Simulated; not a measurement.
ZrS2, response to strain

The parent structure is ZrS2 in the CdI2 type structure (space group P-3m1, No. 164; a = 3.635 Å, c = 5.720 Å; layered, stacked along the Cartesian z axis). Axes: x lies along a and z along c of the hexagonal cell.

Strains are applied to the cell and any free atomic positions relax; under biaxial strain the out-of-plane vector relaxes too.

All numbers come from PBE-D3(BJ), without spin-orbit coupling.

```tsv
biaxial strain, plane normal [001], relaxed out of plane (%)	out-of-plane strain (%)
0	0.00
0.15	-0.06
1.94	-0.80
4.46	?
4.99	-2.30
```

### Question
Fit ε⊥ = −νε + γε² (strains in %) to the rows shown and predict the withheld row.

### Answer
Least squares on the printed values gives ν = 0.38 (the biaxial Poisson response) and γ = -0.016 (largest residual 0.00 %); this predicts -2.02 %, and the run gives -2.02 %, in agreement.

No phonon test of stability was made.
